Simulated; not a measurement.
Input of the mobility step, PBE, finite-displacement electron-phonon coupling, linearised Boltzmann equation, C (Fd-3m). Condition of this run: hydrostatic pressure 25 GPa (the target of the relaxation).

Input:
```
crystal:
  lattice:
    - [0.0, 1.7548528285, 1.7548528285]
    - [1.7548528285, 0.0, 1.7548528285]
    - [1.7548528285, 1.7548528285, 0.0]
  atoms:
    - { symbol: C, position: [0.0, 0.0, 0.0] }
    - { symbol: C, position: [0.25, 0.25, 0.25] }
kpoints:
  mp_grid: { grid: [8, 8, 8] }
hamiltonian:
  xc: pbe
  pseudopotentials: { kind: paw }
scf:
  occupations: { method: fixed }
phonons:
  supercell: [4, 4, 4]
  carrier_mobility: { temperatures: [150, 200, 250, 300, 350, 400, 500, 600] }
```

An excerpt of its output:

```
--- Carrier mobility (electrons): potentials and phonons of a 4×4×4 supercell ---
  scattering by the run's harmonic phonons alone; scattering by impurities, by other carriers and their screening is left out, and so is spin–orbit coupling
  band edge at 18.4508 eV
  valley at (0.0000 0.3629 0.3629), 6 points alike, 0.00 meV above the edge
  a displaced site's charge and quadrupole, each over the dielectric constant: up to 0.000 e and 0.212 e·Å; the charges' sum missed by 0.135 e
  the run chose the mesh 124×124×124 (1.5 steps from a valley's bottom to the thermal energy of 150 K, as the couplings on a denser one leave too little of the memory); type phonons.carrier_mobility.mesh for another
  mobility, cm²/(V·s), of a tensor a third of its trace; what the velocities' spread within the cells of the mesh adds; mean energy transported, in kT; Lorenz number, in (k/e)²:
           mesh  steps/k_T     T (K)         cm⁻³     solution         MRTA        SERTA  in cells    energy    Lorenz
    124×124×124       1.47    150.00          few     5.3785e3     5.3367e3     5.2164e3    7.80 %     1.967     1.909
    124×124×124       1.70    200.00          few     3.3696e3     3.3548e3     3.2782e3    5.90 %     1.965     1.864
    124×124×124       1.90    250.00          few     2.3096e3     2.3010e3     2.2500e3    4.73 %     1.950     1.757
    124×124×124       2.08    300.00          few     1.6499e3     1.6439e3     1.6098e3    3.93 %     1.925     1.613
    124×124×124       2.25    350.00          few     1.2056e3     1.2011e3     1.1783e3    3.35 %     1.893     1.464
    124×124×124       2.40    400.00          few     8.9681e2     8.9340e2     8.7824e2    2.93 %     1.855     1.331
    124×124×124       2.69    500.00          few     5.2431e2     5.2228e2     5.1542e2    2.37 %     1.777     1.156
    124×124×124       2.94    600.00          few     3.3012e2     3.2892e2     3.2559e2    2.02 %     1.711     1.087
       62×62×62       0.74    150.00          few     5.8248e3     5.7752e3     5.7618e3   30.67 %     1.870     1.891
       62×62×62       0.85    200.00          few     3.5439e3     3.5258e3     3.5109e3   23.78 %     1.898     1.870
       62×62×62       0.95    250.00          few     2.3871e3     2.3770e3     2.3639e3   19.20 %     1.905     1.770
       62×62×62       1.04    300.00          few     1.6857e3     1.6790e3     1.6687e3   15.95 %     1.896     1.625
       62×62×62       1.12    350.00          few     1.2226e3     1.2178e3     1.2101e3   13.58 %     1.874     1.472
       62×62×62       1.20    400.00          few     9.0509e2     9.0144e2     8.9600e2   11.83 %     1.843     1.337
       62×62×62       1.34    500.00          few     5.2636e2     5.2425e2     5.2167e2    9.50 %     1.772     1.158
       62×62×62       1.47    600.00          few     3.3066e2     3.2942e2     3.2819e2    8.05 %     1.709     1.088
  SERTA leaves out what is scattered into a state
  not converged in the mesh: from the mesh of half the divisions the mobility moves by up to 8.30 %; 7.8 % of it stand in the velocities' spread within the cells; MRTA moves by up to 8.22 %; SERTA moves by up to 10.46 % and is not to be used
  the changes of the potential over all sites missed a rigid shift's by 0.01 % (the site terms' by 0.51 %)
  the long waves of the potentials, up to 0.775 1/Å, are read off 3 elongated supercells
  the phonons are corrected at the wavevectors of the elongated supercells: the repeat alone misses a frequency there by up to 2.77 %, and what leaves one of them out by up to 1.67 %
```

Scattering by harmonic phonons alone: no impurities, screening or carrier-carrier scattering, bands fixed at 0 K. From the mesh of half the divisions the mobility moves by up to 8.3 %, most at 150 K. The mesh was bound by memory.
